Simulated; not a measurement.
```xyz
16
Lattice="4.3695 0.0000 0.0000 -2.1848 3.7841 0.0000 0.0000 -2.5229 28.6343" Properties=species:S:1:pos:R:3 pbc="T T T"
In     0.0000     0.0000     0.0100
As     0.0000     0.0000     2.6968
In     0.0000     5.0455     3.5907
As     0.0000     5.0455     6.2680
In     0.0000     2.5227     7.1626
As     0.0000     2.5227     9.8411
In     0.0000     0.0000    10.7361
As     0.0000    -0.0001    13.4147
In     0.0000     5.0454    14.3092
As     0.0000     5.0454    16.9871
In     0.0000     2.5227    17.8871
As     0.0000     2.5227    20.5746
In     0.0000     5.0454    21.4738
As     0.0000     5.0454    24.1598
In     0.0000     2.5227    25.0588
As     0.0000     2.5226    27.7447
```

Level of theory: PBE (plane waves to 420 eV, PAW). Scalar-relativistic, without spin–orbit coupling; PBE gaps are too small against experiment. Its k-point mesh 12×12×2, Fermi–Dirac width 0.01 eV.

Q: Which polytype is this, and how does it compare with the cubic form?

A: InAs 24R (hcccchhh), stacking ACBACBCBCBACBABABACBACAC, hexagonality 50 %, space group R3m (a stacking that need not occur in nature); +4.3 meV/atom against 3C, layer spacing over a = 0.8191 (ideal 0.8165).
